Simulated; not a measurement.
Ge3N4 (P6₃/m, No. 176; structure not from a measured cell) was calculated with r²SCAN (PAW).

Run with plane-wave cutoff 600 eV, 6×6×12 k mesh (along the axes of the cell as run), scalar-relativistic PAW data made under PBE.

Cell (relaxed at this level):

Ge3N4 is taken in the hexagonal space group P6₃/m (No. 176), Pearson symbol hP14. Lattice parameters: a = 8.044 Å, b = 8.044 Å, c = 3.080 Å, α = 90.00°, β = 90.00°, γ = 120.00°. Ge on 6h sees 4 N at 1.832–1.844 Å (tetrahedral). N1 on 2c has 3 Ge at 1.832 Å (trigonal planar). N2 on 6h is surrounded by 3 Ge at 1.836–1.844 Å (trigonal planar). (Neighbours: up to the widest gap in distance over summed covalent radii, below 1.35, at either atom.)

### Question
What does this level give for the Voigt–Reuss–Hill bulk modulus, polycrystal shear modulus (Hill average), Young modulus and Poisson ratio?

### Answer

Voigt–Reuss–Hill bulk modulus: 199 GPa
polycrystal shear modulus (Hill average): 88.2 GPa
Young modulus: 231 GPa
Poisson ratio: 0.307

Note: the relaxation could not lower the start's symmetry, so the cell can be a saddle point above a distorted one.

Elastic constants are with the ions relaxed.

Static lattice: no zero-point or thermal effects.

The result took around 5 core-hours (rough).
